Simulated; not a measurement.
Consider the following.

End structure of the 1x1 (001) surface of NbP (cut with top plane P):

```
CELL_PARAMETERS angstrom
      3.34694     0.00000     0.00000
      0.00000     3.34694     0.00000
      0.00000     0.00000    28.00000
ATOMIC_POSITIONS crystal
  P  0.00000 0.00000 0.34887
  Nb 0.00000 0.50000 0.41323
  P  0.50000 0.00000 0.44893
  Nb 0.00000 0.00000 0.51707
  P  0.50000 0.50000 0.55138
  Nb 0.50000 0.00000 0.61993
  P  0.00000 0.50000 0.65255
```

Model: 7-atom slab, 8.5 Å thick at the start (thin: gaps and levels are the slab's own), 8x8x1 mesh, Fermi-Dirac 0.1 eV, dipole correction, 3 atoms held, the rest relaxed; start symmetry kept, larger cells not searched; no spin, no spin-orbit, no U.

Problem. Predict the work function of the top face from PBE.

Solution. 5.27 eV
